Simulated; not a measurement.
Starting structure for the (312) surface of beta tin in its 1x1 cell, outermost plane spacing 1.22 Å in the ideal cut.

```xyz
18
Lattice="4.4961 0.0000 0.0000 -2.1812 10.3307 0.0000 0.0000 0.0000 26.0000" Properties=species:S:1:pos:R:3 pbc="T T T"
Sn     1.7362     6.0431     8.1067
Sn     0.0668     8.6258     8.1067
Sn     1.1574     1.7556     9.3300
Sn    -0.5119     4.3383     9.3300
Sn    -1.6025     7.7987    10.5533
Sn     3.4055     0.0507    10.5533
Sn     2.3149     3.5112    11.7767
Sn     0.6456     6.0938    11.7767
Sn    -0.4450     9.5543    13.0000
Sn     0.0668     1.8063    13.0000
Sn    -1.0238     5.2667    14.2233
Sn     1.8030     7.8494    14.2233
Sn     2.8936     0.9792    15.4467
Sn     1.2243     3.5618    15.4467
Sn     0.1337     7.0223    16.6700
Sn    -1.5356     9.6050    16.6700
Sn    -0.4450     2.7347    17.8933
Sn     2.3817     5.3174    17.8933
```

Computed with PBE (plane waves to 420 eV, PAW).

Slab: 18 atoms, 9.8 Å thick at the start (thin: gaps and levels are the slab's own); k 9x4x1, smearing 0.1 eV, dipole-corrected; all atoms relaxed; held to the start's symmetry, so lower structures may exist; no spin, no spin-orbit, no U.

Task: Which atoms move most when this structure relaxes, how far, and what energy is gained?

Result: the energy falls by 0.66 eV. Moves over a fifth of the largest (Å, atoms counted from 1):

```csv
atom,Δx,Δy,Δz
Sn2,-1.17,0.22,0.36
Sn17,1.17,-0.22,-0.36
Sn1,-0.52,0.50,0.45
Sn18,0.52,-0.50,-0.45
Sn5,-0.32,-0.03,0.68
Sn14,0.32,0.03,-0.68
Sn4,-0.47,0.07,-0.48
Sn15,0.47,-0.07,0.48
Sn8,-0.36,-0.36,-0.31
Sn11,0.36,0.36,0.31
Sn3,-0.38,0.08,0.02
Sn9,0.16,0.17,0.32
Sn10,-0.16,-0.17,-0.32
Sn16,0.38,-0.08,-0.02
Sn6,-0.27,-0.16,-0.20
Sn13,0.27,0.16,0.20
```

Path of the relaxation:

```csv
step,E − E_final (eV),largest force component (eV/Å)
1,0.655,0.348
2,0.445,0.113
4,0.264,0.199
5,0.148,0.117
7,0.042,0.052
8,0.012,0.056
10,0.001,0.028
11,0.000,0.020
```
